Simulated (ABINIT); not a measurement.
**A self-consistent single point of CsI (P4mm, 2 atoms in the cell) with ABINIT**

Method: PBEsol, PAW (JTH v2.0 PBE PAW, files made for PBE) (plane waves; ABINIT).

Input as run:

```
# CsI, JTH v2.0 PBE PAW
pp_dirpath "./"
pseudos "Cs.GGA_PBE-JTH.xml, I.GGA_PBE-JTH.xml"
acell 8.6101402444 8.6101402444 8.6101402444
rprim
         1.0000000000    0.0000000000    0.0000000000
         0.0000000000    1.0000000000    0.0000000000
         0.0000000000    0.0000000000    1.0000000000
natom 2
ntypat 2
znucl 55 53
typat 1 2
xcart
         0.0000000000    0.0000000000    0.0500007265
         2.2781450000    2.2781450000    2.2781450000
      Angstrom
ecut 42 Ry
pawecutdg 84 Ry
pawxcdev 0
ixc -116133
occopt 3
tsmear 0.00036749
nband 13
kptopt 1
ngkpt 3 3 3
nshiftk 1
shiftk 0 0 0
nstep 60
tolvrs 1.0e-11
prtwf 0
prtden 0
enunit 2
```

Log, with long lists cut:

```
 Symmetries : space group P4 m m (# 99); Bravais tP (primitive tetrag.)

 -outvars: echo values of preprocessed input variables --------
            acell      8.6101402444E+00  8.6101402444E+00  8.6101402444E+00 Bohr
             ecut      2.10000000E+01 Hartree
           enunit           2
              ixc     -116133
         kptrlatt        3    0    0      0    3    0      0    0    3
          kptrlen      2.58304207E+01
            natom           2
            nband          13
            ngfft          36      36      36
          ngfftdg          54      54      54
             nkpt           6
            nstep          60
             nsym           8
           ntypat           2
           occopt           3
        pawecutdg      4.20000000E+01 Hartree
         pawxcdev           0
          spgroup          99
           tolvrs      1.00000000E-11
           tsmear      3.67490000E-04 Hartree
            typat      1  2
           useylm           1
             xred      0.0000000000E+00  0.0000000000E+00  1.0974000057E-02
                       5.0000000000E-01  5.0000000000E-01  5.0000000218E-01
            znucl       55.00000   53.00000

== DATASET  1 ==================================================================

 Real(R)+Recip(G) space primitive vectors, cartesian coordinates (Bohr,Bohr^-1):
 R(1)=  8.6101402  0.0000000  0.0000000  G(1)=  0.1161421  0.0000000  0.0000000
 R(2)=  0.0000000  8.6101402  0.0000000  G(2)=  0.0000000  0.1161421  0.0000000
 R(3)=  0.0000000  0.0000000  8.6101402  G(3)=  0.0000000  0.0000000  0.1161421
 Unit cell volume ucvol=  6.3830857E+02 bohr^3
 Angles (23,13,12)=  9.00000000E+01  9.00000000E+01  9.00000000E+01 degrees

 Coarse grid specifications (used for wave-functions):

 getcut: wavevector=  0.0000  0.0000  0.0000  ngfft=  36  36  36
         ecut(hartree)=     21.000   => boxcut(ratio)=   2.02683

 Fine grid specifications (used for densities):

 getcut: wavevector=  0.0000  0.0000  0.0000  ngfft=  54  54  54
         ecut(hartree)=     42.000   => boxcut(ratio)=   2.14978

   2.17409093E+03                                ecore*ucvol(ha*bohr**3)

_setup2: Arith. and geom. avg. npw (full set) are    2930.259    2930.232

--- !BeginCycle
solver: {iscf: 17, nstep: 60, nline: 4, wfoptalg: 10, }
tolerances: {tolvrs: 1.00E-11, }
...

     iter   Etot(hartree)      deltaE(h)  residm     nres2
 ETOT  1  -32.229568081453    -3.223E+01 1.375E-02 4.269E-01
 ETOT  2  -32.247604341060    -1.804E-02 1.775E-03 1.043E-01
 ETOT  3  -32.246818784172     7.856E-04 3.663E-04 3.239E-02
 ETOT  4  -32.246680345410     1.384E-04 1.122E-04 4.343E-03
 ETOT  5  -32.246698893156    -1.855E-05 1.937E-05 1.865E-04
 ETOT  6  -32.246702146933    -3.254E-06 9.774E-06 1.571E-05
   [... 2 lines left out ...]
 ETOT  9  -32.246702391415    -9.948E-10 3.356E-06 5.155E-09
 ETOT 10  -32.246702391449    -3.335E-11 3.833E-06 2.121E-10
 ETOT 11  -32.246702391450    -1.656E-12 3.162E-06 3.475E-11
 ETOT 12  -32.246702391450     1.634E-13 3.660E-06 1.054E-11
 ETOT 13  -32.246702391450     6.395E-14 2.985E-06 1.658E-12

 At SCF step   13       nres2   =  1.66E-12 < tolvrs=  1.00E-11 =>converged.

 Cartesian components of stress tensor (hartree/bohr^3)
  sigma(1 1)=  1.27122134E-05  sigma(3 2)=  0.00000000E+00
  sigma(2 2)=  1.27122134E-05  sigma(3 1)=  0.00000000E+00
  sigma(3 3)=  1.29358951E-05  sigma(2 1)=  0.00000000E+00

 ----iterations are completed or convergence reached----

 reduced coordinates (array xred) for    2 atoms
       0.000000000000      0.000000000000      0.010974000057
       0.500000000000      0.500000000000      0.500000002184
 cartesian forces (eV/Angstrom) at end:
    1     -0.00000000000000    -0.00000000000000    -0.03196162356181
    2     -0.00000000000000    -0.00000000000000     0.03196162356181
 frms,max,avg= 1.8453052E-02 3.1961624E-02   0.000E+00  0.000E+00  8.461E-04 e/A
 length scales=  8.610140244400  8.610140244400  8.610140244400 bohr
              =  4.556289980100  4.556289980100  4.556289980100 angstroms
 Fermi (or HOMO) energy (hartree) =  -0.06647   Average Vxc (hartree)=  -0.29732
 Eigenvalues (hartree) for nkpt=   6  k points:
 kpt#   1, nband= 13, wtk=  0.03704, kpt=  0.0000  0.0000  0.0000 (reduced coord)
  -0.84753   -0.49186   -0.35769   -0.35769   -0.35768   -0.10187   -0.10182   -0.10182
   0.03801    0.05041    0.05062    0.18640    0.18654
      occupation numbers for kpt#   1
   2.00000    2.00000    2.00000    2.00000    2.00000    2.00000    2.00000    2.00000
   0.00000    0.00000    0.00000    0.00000    0.00000
 prteigrs : prtvol=0 or 1, do not print more k-points.

 Fermi (or HOMO) energy (eV) =  -1.80865   Average Vxc (eV)=  -8.09047
 Eigenvalues (   eV  ) for nkpt=   6  k points:
 kpt#   1, nband= 13, wtk=  0.03704, kpt=  0.0000  0.0000  0.0000 (reduced coord)
 -23.06243  -13.38414   -9.73325   -9.73325   -9.73294   -2.77198   -2.77072   -2.77072
   1.03427    1.37160    1.37756    5.07233    5.07594
 prteigrs : prtvol=0 or 1, do not print more k-points.

--- !EnergyTerms
comment             : Components of total free energy in Hartree
kinetic             :  8.74098324405208E+00
hartree             :  4.01843198303105E+00
xc                  : -1.64135567042538E+01
Ewald energy        : -2.72853183692682E+01
psp_core            :  3.40601869251912E+00
local_psp           : -1.13589044155871E+01
spherical_terms     :  6.64564327361777E+00
internal            : -3.22467022958891E+01
'-kT*entropy'       :  2.50876363294884E-16
total_energy        : -3.22467022958891E+01
total_energy_eV     : -8.77477394392581E+02
...

-Cartesian components of stress tensor (GPa)         [Pressure= -3.7620E-01 GPa]
- sigma(1 1)=  3.74006167E-01  sigma(3 2)=  0.00000000E+00
- sigma(2 2)=  3.74006167E-01  sigma(3 1)=  0.00000000E+00
- sigma(3 3)=  3.80587109E-01  sigma(2 1)=  0.00000000E+00

 Calculation completed.
```

The run converged in 13 iterations.

The starting cell has typed, rounded lattice constants, without a prior relaxation at this level. Its lattice was rescaled by up to half a per cent. One atom was moved a little off its site on purpose. The potentials were made for another functional than the one used.
